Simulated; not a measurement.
# Worked sum: formation energy of H_i in Ta (bcc, Im-3m)

This concerns the formation energy of H_i in Ta (bcc, Im-3m). Reaction: 54 Ta (bcc) + Si4H10 (gas) → cell A + Si4H9 (gas). Si4H10 is the branched isomer, (SiH3)3SiH, and gives up the H on its central Si. The energy is thus counted from H in that Si–H bond, not from H2 gas, and its sign doesn't tell whether Ta takes up H2.

A: a supercell of 54 sites of Ta (bcc, Im-3m) with H off the lattice sites (4 Ta at 1.93 Å); spin state with PBE: run without spin.

An isolated Si4H9 radical, (SiH3)3Si (doublet), in a box of 17 × 17 × 16 Å.

The program with PAW potentials; structures come from PBE relaxations, nuclei static, no net charge. The program runs with its default PAW set. Other levels take these structures. The lattices are those relaxed with PBE, so at other levels the solids can be strained, which adds to the spread. Larger cells are relaxed from a start prepared with the learned potential CHGNet, on a coarser mesh till forces fall under 0.03 eV/Å, which some starts already meet. A dispersion term (D3(BJ), or D4 for r2SCAN) was computed beside these levels and is taken off wherever the name lacks it. The PAW files were made for PBE and serve at the other functionals too. Space groups of crystals are read within 0.01 Å. The runs are scalar-relativistic, without spin-orbit coupling. Mesh and cell size may move defect energies by 0.1 eV or more. Cell A has symmetry P-4m2 within 0.02 Å and got no random move, so less symmetric positions, which may lie lower, weren't tried.

Total energies of the cells in eV, at zero smearing width. They compare only within one column; the weights balance every element.

```json
[
 {"cell": "A: Ta:H_i", "atoms": "55", "weight": "+1", "r2SCAN": "-537009.49357", "r2SCAN+D4": "-537014.75457"},
 {"cell": "Ta (bcc)", "atoms": "54", "weight": "−1", "r2SCAN": "-536993.01512", "r2SCAN+D4": "-536998.22290"},
 {"cell": "Si4H9 (gas)", "atoms": "13", "weight": "+1", "r2SCAN": "-2697.99316", "r2SCAN+D4": "-2698.08217"},
 {"cell": "Si4H10 (gas)", "atoms": "14", "weight": "−1", "r2SCAN": "-2715.22414", "r2SCAN+D4": "-2715.31815"}
]
```

r2SCAN: (-537009.49357) − (-536993.01512) + (-2697.99316) − (-2715.22414) = 0.753 eV.

r2SCAN+D4: (-537014.75457) − (-536998.22290) + (-2698.08217) − (-2715.31815) = 0.704 eV.
